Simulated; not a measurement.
Sc on the 1x1 (0001) surface of hexagonal WC (cut with top plane W), one in a 2x2 cell, energies for each (29.6 Å²). Energies are against an atom of hcp Sc, without zero-point or thermal terms; each row is named by its start.

Host crystal: hexagonal WC, a metal or without a clear band gap (PBE).

Computed with PBE (plane waves to 420 eV, PAW).

Q: Which site binds most strongly?
A. top W
B. over C at depth 1.4 Å
C. hollow W-W-W

A: C, hollow W-W-W. Adsorption energies: hollow W-W-W 0.29 eV; over C at depth 1.4 Å 0.39 eV; top W 0.82 eV.
